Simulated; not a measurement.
Consider a (001) superlattice of 4 unit cells of BaTiO3 and 4 of SrHfO3 (both in the cubic perovskite type), in-plane lattice that of KTaO3; the cell holds Ba4O24Ti4Sr4Hf4 (BaTiO3 and SrHfO3 held in this type, which need not be the stable form; untilted, as the cell's symmetry holds it, where a distortion can lie lower; ending in P4mm with a mean c/a of 1.05, so no longer cubic). The superlattice is polar along its normal: Ba and Ti sit off the planes of their oxygens. Offsets are the edge of SrHfO3 less that of BaTiO3, with edges from non-polar bulk cells held on the same in-plane lattice. The layers of the superlattice are polar and on average longer than these cells, so offsets are rough, and the sign of a small one isn't settled.

Values marked by level come from PBE (plane waves to 420 eV, PAW); HSE06 (plane waves to 420 eV, PAW). Geometries and values that name no level are of the first. Spin–orbit coupling is left out; the runs are not spin-polarised; PBE gaps are too small against experiment. Its k-point mesh 6×6×1, Fermi–Dirac width 0.01 eV. HSE06 ran on meshes of its own (4×4×1, 5×5×5); its edges and gaps are taken over the mesh and over extra points off it, mostly where PBE has its edges.

### Question
Predict its period, gap and band alignment.

### Answer
```
Item                                                                                       Value
-------------------------------------------------------------------------  ---------------------
period                                                                                   33.70 Å
in-plane lattice vector                                                                  4.025 Å
strain of bulk SrHfO3 held on this lattice, in plane and along the normal  -3.03 %, then +1.45 %
PBE gap of the superlattice over the mesh and listed points off it                       1.70 eV
slope of the mean potential energy in BaTiO3                                      +0.3 MV/cm × e
slope of the mean potential energy in SrHfO3                                      -1.6 MV/cm × e
HSE06 gap of the superlattice over the mesh and listed points off it                     3.04 eV
valence offset, SrHfO3 less BaTiO3 (PBE)                                                +0.03 eV
valence offset, SrHfO3 less BaTiO3 (HSE06 edges on the PBE line-up)                     -0.01 eV
conduction offset, SrHfO3 less BaTiO3 (HSE06 edges on the PBE line-up)                  +2.12 eV
```
